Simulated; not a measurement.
We consider SrSnO₃ (I4/mcm, No. 140, 10 atoms in the cell; start mp-12867; a measured phase of this formula has another space group), described by PBE0 (PAW).

Run with plane-wave cutoff 460 eV, 6×6×6 k mesh, Fermi–Dirac smearing 0.01 eV, scalar-relativistic PAW data made under PBE.

Cell (relaxed with PBEsol):

```cif
data_O12Sn4Sr4
_chemical_formula_sum 'Sr4 Sn4 O12'
_space_group_name_H-M_alt 'I4/mcm'
_space_group_IT_number 140
_space_group_name_Hall '-I 4 2c'
_cell_length_a 5.66027
_cell_length_b 5.66027
_cell_length_c 8.24126
_cell_angle_alpha 90.000
_cell_angle_beta 90.000
_cell_angle_gamma 90.000
loop_
_atom_site_label
_atom_site_type_symbol
_atom_site_symmetry_multiplicity
_atom_site_Wyckoff_symbol
_atom_site_fract_x
_atom_site_fract_y
_atom_site_fract_z
_atom_site_occupancy
Sr1 Sr 4 b 0.00000 0.50000 0.25000 1
Sn1 Sn 4 c 0.00000 0.00000 0.00000 1
O1 O 8 h 0.30758 0.19242 0.00000 1
O2 O 4 a 0.00000 0.00000 0.25000 1
```
(The calculation used a cell of 10 atoms; values per cell refer to that cell.)

Task: What does this level give for the band gap and smallest direct gap on the k points sampled?

Result: 
- band gap = 4.25 eV (on the SCF k mesh)
- smallest direct gap on the k points sampled = 4.28 eV

Note: cell and atoms aren't relaxed at this level (largest force component 0.11 eV/Å, pressure -0.7 GPa).

Spin–orbit coupling is not included.

A start named mp-… is a Materials Project structure, which need not be a measured phase.
